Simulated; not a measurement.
Surface energy of the (211) surface of bcc Nb in its 1x1 cell, outermost plane spacing 1.35 Å in the ideal cut, worked from total energies, which count from the potentials' own zero.

These are LDA, at the PBE geometry (plane waves to 420 eV, PAW) values and carry that method's errors.

Set-up: 9 atoms, 10.8 Å thick at the start; mesh 13x8x1; 0.1 eV smearing; dipole correction on; single point; on the structure that PBE left under its start's symmetry; no spin, no spin-orbit, no U.

```csv
quantity,value
"slab, Nb9",-39978.6159 eV
"bulk cell, Nb, on the slab's in-plane mesh",-4442.5656 eV
area of one face,13.426 Å²
```

Problem. What surface energy follows, as the mean over the slab's two faces?

Solution. the slab holds N = 9 bulk cells, so E(slab) − N·E(bulk) = 4.474 eV. Divided by 2A = 26.85 Å² this is 166.6 meV/Å², and with 1 eV/Å² = 16.02 J/m², γ = 2.67 J/m².
